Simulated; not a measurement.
Start of a relaxation of (AlAs)4/(GaP)5 zinc blende (111) superlattice on GaP:

```yaml
crystal:
  lattice:
    - [3.89351, 0.00000, 0.00000]
    - [-1.94675, 3.37188, 0.00000]
    - [0.00000, 0.00000, 29.47237]
  atoms:
    - { symbol: Al, position: [0.00000, 0.00000, 0.00000] }
    - { symbol: As, position: [0.00000, 0.00000, 0.08638] }
    - { symbol: Al, position: [0.33333, 0.66667, 0.11518] }
    - { symbol: As, position: [0.33333, 0.66667, 0.20156] }
    - { symbol: Al, position: [0.66667, 0.33333, 0.23036] }
    - { symbol: As, position: [0.66667, 0.33333, 0.31674] }
    - { symbol: Al, position: [0.00000, 0.00000, 0.34553] }
    - { symbol: As, position: [0.00000, 0.00000, 0.43192] }
    - { symbol: Ga, position: [0.33333, 0.66667, 0.45980] }
    - { symbol: P, position: [0.33333, 0.66667, 0.54069] }
    - { symbol: Ga, position: [0.66667, 0.33333, 0.56766] }
    - { symbol: P, position: [0.66667, 0.33333, 0.64855] }
    - { symbol: Ga, position: [0.00000, 0.00000, 0.67551] }
    - { symbol: P, position: [0.00000, 0.00000, 0.75641] }
    - { symbol: Ga, position: [0.33333, 0.66667, 0.78337] }
    - { symbol: P, position: [0.33333, 0.66667, 0.86426] }
    - { symbol: Ga, position: [0.66667, 0.33333, 0.89123] }
    - { symbol: P, position: [0.66667, 0.33333, 0.97212] }
```

Computed with PBE (plane waves to 420 eV, PAW). Scalar-relativistic, without spin–orbit coupling. Its k-point mesh 9×9×1, Fermi–Dirac width 0.01 eV.

Held fixed: cell quantities a, b, angles; free forces relaxed under 0.02 eV/Å.

What does it relax into, and how much energy is released?

The energy falls by 0.108 eV, and the end has space group P3m1, which the start had and the run cannot lower.

```yaml
crystal:
  lattice:
    - [3.89351, 0.00000, 0.00000]
    - [-1.94675, 3.37188, 0.00000]
    - [0.00000, 0.00000, 29.39715]
  atoms:
    - { symbol: Al, position: [0.00000, 0.00000, 0.00061] }
    - { symbol: As, position: [0.00000, 0.00000, 0.08477] }
    - { symbol: Al, position: [0.33333, 0.66667, 0.11553] }
    - { symbol: As, position: [0.33333, 0.66667, 0.19956] }
    - { symbol: Al, position: [0.66667, 0.33333, 0.23030] }
    - { symbol: As, position: [0.66667, 0.33333, 0.31436] }
    - { symbol: Al, position: [0.00000, 0.00000, 0.34509] }
    - { symbol: As, position: [0.00000, 0.00000, 0.42914] }
    - { symbol: Ga, position: [0.33333, 0.66667, 0.46012] }
    - { symbol: P, position: [0.33333, 0.66667, 0.54100] }
    - { symbol: Ga, position: [0.66667, 0.33333, 0.56800] }
    - { symbol: P, position: [0.66667, 0.33333, 0.64916] }
    - { symbol: Ga, position: [0.00000, 0.00000, 0.67617] }
    - { symbol: P, position: [0.00000, 0.00000, 0.75731] }
    - { symbol: Ga, position: [0.33333, 0.66667, 0.78432] }
    - { symbol: P, position: [0.33333, 0.66667, 0.86544] }
    - { symbol: Ga, position: [0.66667, 0.33333, 0.89251] }
    - { symbol: P, position: [0.66667, 0.33333, 0.97389] }
```
